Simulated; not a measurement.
Consider CrIr$_{3}$ in the Cu3Au type structure (space group Pm-3m, No. 221; ferromagnetic; a cell from a computed database, its experimental status unchecked; relaxed with 0.1 eV smearing).

```
CrIr3
1.0
    3.77728     0.00000     0.00000
    0.00000     3.77728     0.00000
    0.00000     0.00000     3.77728
Cr Ir
1 3
Direct
  0.00000   0.00000   0.00000
  0.00000   0.50000   0.50000
  0.50000   0.00000   0.50000
  0.50000   0.50000   0.00000
```

Cartesian axes are those of the cell as printed.

Calculations: PBEsol/PAW, without spin-orbit coupling.

The change: the cell is compressed by 3.30 % along y with no lateral relaxation; the atoms relax in the strained cell.

**Question.** Predict the stress tensor and what it implies for the stiffness.

**Answer.** Stress of the strained cell less that of the base (GPa, compression positive):
```
    8.6     0.0     0.0
    0.0    21.4     0.0
    0.0     0.0     8.6
```

Then −Δσ_ii/ε with ε = -0.0330 gives secant stiffness values (nonlinear terms included at this strain): C22 ≈ 649 GPa, C12 ≈ 261 GPa and C23 ≈ 261 GPa.

As a check, the harmonic strain energy −½ V₀ Δσ:ε is 30 meV/atom; the computed energy rise is 29 meV/atom.

The magnetic state is the one reached from the starting moments; the real material's order can differ, and small cells can't hold many antiferromagnetic ones. No phonon test of stability was made.
